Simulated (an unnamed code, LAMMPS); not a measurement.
## Random Si-Ge alloy, 5x5x5 cubic cells, lattice parameter by Vegard's rule

Cell 27.70 × 27.70 × 27.70 Å, Si759Ge241, 1000 atoms. Prepared with LAMMPS with Tersoff's 1989 multicomponent potential (SiCGe.tersoff): minimisation of the atoms' positions. The cell is held fixed at both levels; it is under tension, by 2.6 GPa with Tersoff's potential and 0.4 GPa with PBE.

That structure was relaxed on with PBE, support functions at accuracy medium on the grid of 370 eV in the unnamed code. Basis: localised support functions (accuracy medium) on a full density matrix. k-points: zone centre alone; occupations: Fermi-Dirac, 0.020 eV; spin polarisation not allowed. Scalar-relativistic, no spin-orbit coupling.

Problem. What does DFT change in the classical structure?

Solution. The energy falls by 0.4 meV an atom over 3 steps; atoms move by 0.012 Å root mean square, 0.03 Å at most.
| quantity | classical minimum | after DFT steps |
|---|---|---|
| 4-fold atoms (%) | 100.0 | 100.0 |
| spread of bond angles (°) | 0.9 | 1.1 |
